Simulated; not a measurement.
A periodic model of amorphous Si24O59P4Na2:

```xyz
89
Lattice="10.9552 0.0000 0.0000 0.0000 10.9552 0.0000 0.0000 0.0000 10.9552" Properties=species:S:1:pos:R:3 pbc="T T T"
Si     5.9259     2.2694     0.4710
Si     5.2478     7.5759    10.8875
Si     2.4596     7.8362     1.0308
Si    10.7952     1.0149     2.7309
Si     3.5462     6.4009     5.8329
Si     2.4545     3.8513     4.5227
Si     8.4060     0.3397     4.0697
Si    10.8616     9.9105     4.7232
Si     0.0231     8.4036    10.7592
Si     4.3477     2.0960     2.9953
Si     6.1233    10.3987     9.9624
Si     9.8859     4.3926    10.8119
Si     5.3771    10.5177     4.5549
Si    10.6902     4.2830     3.0157
Si     3.0785     2.1533     0.3152
Si     0.1602     7.4052     2.7075
Si     4.2046    10.9010     7.4255
Si     1.7757     4.1880     9.5197
Si     6.9060     5.0502    10.3805
Si     9.0671    10.0343     9.2150
Si     4.4524     5.8278     8.7390
Si     1.6840    10.6554     0.4791
Si    10.2211     1.1566     7.3452
Si     2.0598     2.1382     7.0764
O      6.4357     0.8077    10.8467
O      3.9673     7.2467     0.8905
O      0.7513     0.4677     1.5336
O      2.6060     5.1651     5.4661
O     10.6409     2.5967     2.6663
O      9.6283     4.0453     4.3868
O      5.7221     2.2638     2.0981
O      7.4543     9.8817     9.1552
O      3.9233     3.3867     3.9174
O      0.7339     9.3935     6.0964
O      6.4954     7.0689     3.0794
O      5.2437    10.6753     6.1897
O      6.6196     7.6572     5.6040
O      9.6562    10.6195     7.7939
O     10.1297     4.7104     1.4189
O      4.7231     7.3142     9.3543
O      4.4698     5.9560     7.1177
O      0.8731     1.0298     7.2663
O     10.8268     8.6293     3.7387
O      4.4939     6.7243     4.5684
O      2.8581     9.7380     4.7920
O      6.8145     3.6154     0.1904
O      9.5141     2.1060     8.5132
O      1.7523     7.2272     2.3712
O      3.0256     5.2681     9.3088
O      0.5094     1.5506     9.9809
O      3.5006     1.4193     7.3767
O      2.5116     7.6202     6.2744
O      9.9124     2.1006     6.0327
O      9.2405     0.3335    10.3292
O      4.5056     0.7496     3.8687
O      5.8875     4.9999     9.0650
O      5.1533     9.0103     3.9694
O      9.2561     0.3506     2.6702
O      8.1286     1.9535     4.4245
O      6.4434     6.4379     0.2217
O      1.9761     2.6727     5.5485
O     10.4832     6.0538     3.3146
O      9.4049     2.7887    10.8589
O      4.5264     2.5736    10.6605
O     10.3413     7.9401     1.2767
O      0.2179     4.7191     9.8227
O      0.6505     9.8772    10.4529
O      7.9370     3.7560     6.2185
O      3.1189     1.9791     1.9317
O      1.8089     3.3635     8.1202
O      1.3588     4.2376     3.4000
O      6.9266    10.7234     4.0632
O      2.5623     9.4581     1.1811
O      4.9782    10.6864     8.8379
O      2.1207     3.3979    10.8950
O      9.3204    10.3824     5.1197
O      0.5248     0.3231     4.0758
O      9.6966     8.5688     9.7017
O      1.4091     7.4724    10.7148
O      2.9526     9.7829     7.3615
O      5.7202     9.1399     0.0035
O      8.5561     5.2158    10.2161
O      2.7673     0.6617    10.6965
P      5.8460     7.6090     4.3141
P      8.8556     3.0432     5.2981
P      2.3139     9.1756     6.0399
P     10.0017     1.6680     9.9657
Na     8.3037     6.5801     2.0412
Na     7.0141     5.7158     6.6205
```

All values below come from PBE, scalar-relativistic without spin-orbit coupling (plane waves to 420 eV, PAW).

Preparation: random packing, a CHGNet melt and quench, and a DFT relaxation. O atoms were pushed apart under 1.9 Å during the dynamics, to hinder bonds among them. The hot cell started wider than the set density and was brought back towards it in steps. It is the lowest in DFT energy of 2 quenches. It is a model cell: composition and starting density were chosen by hand, and all elements were melted together. No dispersion term was used. Its density started from a set value of 2.23 and ended at 2.26 g/cm³. Cooling (nominally 480 K/ps over its main leg) ran many orders faster than in experiment, which tends to leave more defects and strain. One small periodic cell is one sample of the glass; other quenches scatter about these values. The volume was free in the relaxation, at fixed shape. Stress components on the final sampling reach 1.8 GPa.

Cut-offs for bonds: Si-Si 2.60 Å, Si-O 1.94 Å, Si-P 2.55 Å, Si-Na 3.05 Å, O-O 1.58 Å, O-P 2.08 Å, O-Na 2.78 Å, P-P 2.50 Å, P-Na 3.00 Å, Na-Na 3.65 Å. Two cations that share two anions don't count as bonded, nor two that share one unless they lie closer than Si-Si 2.38 Å, Si-P 2.33 Å, Si-Na 2.96 Å, P-P 2.29 Å, P-Na 2.92 Å, Na-Na 3.55 Å.

Problem. Give the coordination numbers, mean bond lengths and angles.

Solution. 
- Mean coordination of Si by anions = 4.04 (23 with 4, 1 with 5)
- Mean coordination of O = 2.05 (2 with 1, 52 with 2, 5 with 3)
- Mean coordination of P by anions = 4.00 (4 with 4)
- Mean coordination of Na by anions = 4.00 (1 with 3, 1 with 5)
- Mean Si-O bond = 1.647 Å (spread 0.033 Å, 97 counted)
- Mean O-P bond = 1.555 Å (spread 0.051 Å, 16 counted)
- Mean O-Na bond = 2.452 Å (spread 0.206 Å, 8 counted)
- Bond angle at Si = mean 109.3°, spread 8.9°
- Bond angle at O = mean 132.3°, spread 17.9°
- Bond angle at P = mean 109.3°, spread 5.4°
- Bond angle at Na = mean 107.2°, spread 32.8°

Problem. Which atoms depart from the most common coordination of their element?

Solution. Si14 has 5 (O71 1.67 Å, O29 1.72 Å, O39 1.75 Å, O30 1.75 Å, O62 1.81 Å); O39 has 3 (Si12 1.61 Å, Si14 1.75 Å, Na88 2.69 Å); O41 has 3 (Si21 1.63 Å, Si5 1.64 Å, Na89 2.60 Å); O45 has 1 (P86 1.47 Å); O50 has 1 (P87 1.47 Å); O60 has 3 (Si19 1.67 Å, Si2 1.68 Å, Na88 2.61 Å); O62 has 3 (Si16 1.61 Å, Si14 1.81 Å, Na88 2.58 Å); O65 has 3 (Si9 1.67 Å, Si16 1.71 Å, Na88 2.57 Å); the two Na differ from each other, so neither count is the most common: Na88 has 5, and Na89 has 3 (O68 2.20 Å, O37 2.23 Å, O41 2.60 Å; O56 at 2.79 Å just beyond).

Problem. List the pairs of like atoms that count as bonded by the rules above.

Solution. There are none by these rules.

Problem. What Bader charges do the atoms carry, from a run on the zone centre alone?

Solution. Means (range): Si +3.28 e (+3.24 to +3.30), O -1.62 e (-1.66 to -1.47), P +3.74 e (+3.73 to +3.77), Na +0.90 e (+0.90 to +0.90).
```tsv
atom	charge (e)
Si1	+3.28
Si2	+3.27
Si3	+3.26
Si4	+3.28
Si5	+3.29
Si6	+3.29
Si7	+3.27
Si8	+3.27
Si9	+3.24
Si10	+3.28
Si11	+3.29
Si12	+3.26
Si13	+3.30
Si14	+3.29
Si15	+3.28
Si16	+3.26
Si17	+3.29
Si18	+3.29
Si19	+3.26
Si20	+3.26
Si21	+3.27
Si22	+3.29
Si23	+3.26
Si24	+3.29
O25	-1.63
O26	-1.63
O27	-1.66
O28	-1.64
O29	-1.63
O30	-1.58
O31	-1.64
O32	-1.63
O33	-1.64
O34	-1.58
O35	-1.53
O36	-1.64
O37	-1.53
O38	-1.62
O39	-1.63
O40	-1.64
O41	-1.65
O42	-1.63
O43	-1.65
O44	-1.60
O45	-1.47
O46	-1.64
O47	-1.59
O48	-1.63
O49	-1.64
O50	-1.49
O51	-1.64
O52	-1.60
O53	-1.60
O54	-1.59
O55	-1.64
O56	-1.64
O57	-1.60
O58	-1.64
O59	-1.60
O60	-1.64
O61	-1.64
O62	-1.61
O63	-1.59
O64	-1.65
O65	-1.64
O66	-1.63
O67	-1.64
O68	-1.51
O69	-1.65
O70	-1.65
O71	-1.63
O72	-1.64
O73	-1.64
O74	-1.64
O75	-1.64
O76	-1.62
O77	-1.63
O78	-1.62
O79	-1.63
O80	-1.58
O81	-1.63
O82	-1.63
O83	-1.63
P84	+3.73
P85	+3.77
P86	+3.73
P87	+3.75
Na88	+0.90
Na89	+0.90
```
